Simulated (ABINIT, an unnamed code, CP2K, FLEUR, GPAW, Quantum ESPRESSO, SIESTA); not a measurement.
**One structure in several programs: HfC (P1, 2 atoms in the cell)**

Self-consistent single point.

```yaml
crystal:
  lattice:
    - [0.00000, 2.31714, 2.31714]
    - [2.31714, 0.00000, 2.31714]
    - [2.31714, 2.31714, 0.00000]
  atoms:
    - { symbol: Hf, position: [0.99959, 0.00199, 0.00347] }
    - { symbol: C, position: [0.50041, 0.49801, 0.49654] }
```

All programs got the same cell, k-point mesh and kind of occupations (in the unnamed code's words: kpoints.mp_grid.grid = 10 10 10; scf.occupations.method = gaussian; scf.occupations.width = 0.0073 Ry); potentials, basis and cutoffs are each program's usual ones.

```
code                                                                                                                                model  pressure (GPa)  largest force (eV/Å)  k-points           cutoff
----------------  -----------------------------------------------------------------------------------------------------------------------  --------------  --------------------  --------  ---------------
unnamed                                                                                                            PBE, default PAW files            2.50                 0.242       504          default
FLEUR                                                                        PBE, all-electron FLAPW (FLEUR), scalar-relativistic valence               –                 0.243       504  Kmax 4.1 1/bohr
Quantum ESPRESSO                                                                           PBE, GBRV 1.5 ultrasoft (PBE) pseudopotentials            2.47                 0.239       504            40 Ry
CP2K                                                              PBE, GPW, DZVP-MOLOPT-SR-GTH basis, GTH-PBE potentials (GTH_POTENTIALS)           -2.14                 0.208       504      grid 500 Ry
ABINIT                                                           PBE, norm-conserving pseudopotentials (PseudoDojo nc-sr-05 PBE standard)            2.98                 0.235       504          1116 eV
GPAW                                                                                         PBE, GPAW PAW datasets PBE (gpaw-data 1.0.1)               –                 0.251       504           950 eV
SIESTA            GGA PBE, numerical atomic orbitals DZP, PseudoDojo PBE standard norm-conserving potentials (rewritten from UPF to PSML)            2.28                 0.270       560      grid 300 Ry
```

A dash marks a value that a program does not give, or that is left out as unsure.

The spread over the programs that give each value: pressure within 5.12 GPa; largest force within 0.062 eV/Å.

The starting cell comes from a database of computed structures (which also holds hypothetical and non-ambient phases and stackings), without a prior relaxation at this level. Its atoms were displaced at random from the sites of space group no. 225. On the unnamed code's run: Spin-orbit coupling is off.

Why do the programs differ, and what cannot be compared?

Differences of this kind can come from the potentials, where these differ, and from what each basis and cutoff leave unconverged. The valence holds different numbers of electrons (unnamed code 30, FLEUR 30, Quantum ESPRESSO 16, CP2K 16, ABINIT 16, GPAW 16, SIESTA 16). The zero of total energies and Fermi levels follows the potentials and each program's conventions, so they are not compared here. CP2K and SIESTA use small atom-centred bases, whose incompleteness enters pressures, forces and empty levels differently from a plane-wave cutoff. FLEUR treats all electrons, but the usual bases taken here (sphere radii, linearisation, local orbitals, empty states) were not tested for convergence, so the values are no reference for the others. The unnamed code's pressure is given at a fixed set of plane waves, as the other plane-wave codes print theirs; with its correction for the finite basis it is 2.75 GPa (the shift of 0.25 GPa shows how far the cutoff is from converged). The unnamed code's smearing width was typed in Ry to four decimals, so it matches the others to a few per cent. The pressure of GPAW is left out: its cutoff lies under the one at which its stress was checked. The programs reduce the same mesh by symmetry to different extents, which changes the work and not the result. In the pressure, CP2K (by 4.65) lies more than 1 GPa from the median of the plane-wave programs.

Left out of this page: Elk (not drawn, or without a comparable value).

Keys are those of the unnamed code.
